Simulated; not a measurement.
Adsorption energy and surface dipole of H on the 1x1 (110) surface of RhAl (cut with top plane Al + Rh), one in a 1x1 cell, started at the site 'hollow Al-Rh-Rh', worked from the runs' numbers; total energies count from the potentials' own zero.

Computed with PBE (plane waves to 420 eV, PAW).

Model: 9-atom slab, 6.5 Å thick at the start under the adsorbate (thin: gaps and levels are the slab's own), 10x8x1 mesh, Fermi-Dirac 0.1 eV, dipole correction, 4 atoms held, the rest relaxed; start symmetry kept, larger cells not searched; no spin, no spin-orbit, no U, no dispersion correction. At the end it is bonded to Rh. In PBE it is, or lies within 0.03 eV of, the lowest of the starts that converged.

```csv
quantity,value
slab with the adsorbate,-27783.578 eV
"clean slab, same cell and mesh",-27767.269 eV
"reference, ½ H2(g)",-15.872 eV
area of the cell,12.74 Å²
change of the step from the bottom to the top vacuum level,-0.021 eV
```

Problem. What is the adsorption energy against this reference?

Solution. E(slab + adsorbate) − E(slab) − E(reference) = -0.44 eV, so in this state the adsorbate is more stable than in the reference, at a coverage of 7.85 a nm².
